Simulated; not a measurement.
# Habitual settings against a tight run: a (001) slab of CdPb3 (cut from a parent of space group no. 139; 8 atoms in the cell)

Self-consistent single point.

```yaml
crystal:
  lattice:
    - [4.79777, 0.00000, 0.00000]
    - [0.00000, 4.79777, 0.00000]
    - [0.00000, 0.00000, 17.63510]
  atoms:
    - { symbol: Cd, position: [0.99450, 0.98314, 0.71600] }
    - { symbol: Cd, position: [0.50445, 0.51204, 0.42092] }
    - { symbol: Pb, position: [0.97687, 0.51609, 0.28585] }
    - { symbol: Pb, position: [0.50260, 0.01054, 0.28391] }
    - { symbol: Pb, position: [0.51308, 0.47732, 0.72619] }
    - { symbol: Pb, position: [0.50569, 0.00325, 0.57400] }
    - { symbol: Pb, position: [0.98969, 0.49182, 0.56830] }
    - { symbol: Pb, position: [0.01311, 0.00580, 0.42484] }
```

Method: PBEsol, default PAW files made with PBE (plane waves).

Base settings: basis.ecutwfc = 30.9 Ry; kpoints.mp_grid.grid = 5 5 1; hamiltonian.xc = pbesol; hamiltonian.pseudopotentials = {kind: paw} (the program's default PAW files); scf.occupations.method = gaussian; scf.occupations.width = 0.0073 Ry; efield.axis = 3; efield.dipole_correction = true.

Tight run (finer mesh or higher cutoff; not a proven limit): basis.ecutwfc: 30.9 Ry → 43.4 Ry; kpoints.mp_grid.grid: 5 5 1 → 7 7 1; scf.convergence.dr2_threshold: default (1e-07 eV) → 1e-09 eV. It gave Fermi level (on the code's own zero) 4.66 eV; largest force (vector length) 0.484 eV/Å.

Quick runs, as changes from the base:
- A: the base itself
- B: kpoints.mp_grid.grid: 5 5 1 → 4 4 1; scf.occupations.method: gaussian → cold; scf.occupations.width: 0.0073 Ry → 0.0147 Ry
- C: basis.ecutwfc: 30.9 Ry → 24.6 Ry; kpoints.mp_grid.grid: 5 5 1 → 2 2 1; scf.occupations.width: 0.0073 Ry → 0.02 Ry
- D: basis.ecutwfc: 30.9 Ry → 18.4 Ry; kpoints.mp_grid.grid: 5 5 1 → 1 1 1; hamiltonian.xc: pbesol → lda [LDA (PW92)]
- E: basis.ecutwfc: 30.9 Ry → 21.7 Ry; kpoints.mp_grid.grid: 5 5 1 → 4 4 1; scf.convergence.dr2_threshold: default (1e-07 eV) → 0.001 eV
- F: basis.ecutwfc: 30.9 Ry → 15.4 Ry; kpoints.mp_grid.grid: 5 5 1 → 2 2 1; hamiltonian.xc: pbesol → lda [LDA (PW92)]

Energies are extrapolated to zero smearing width, which holds to low order in the width alone.

Dashes: energy of D, F, another energy zero.

† marks runs with another functional, U, potentials or spin treatment: their distance from the tight run is not a convergence error alone.

The count of work is k-points × plane waves × bands × iterations; it is no time. 

The starting cell comes from a database of computed structures (which also holds hypothetical and non-ambient phases and stackings), without a prior relaxation at this level. The slab is cut from that crystal, and its faces are unrelaxed. Its atoms were displaced at random.

```tsv
run	energy less tight (meV/atom)	largest miss in a force vector (eV/Å)	count of work / tight
A	3.3	0.079	0.28
B	-1.4	0.186	0.19
C	233.7	0.418	0.068
D†	–	1.509	0.020
E	84.7	0.163	0.085
F†	–	0.418	0.041
```

Among the runs at the tight run's level, the energy misses run from 1.4 to 233.7 meV/atom.

Keys are those of the program.
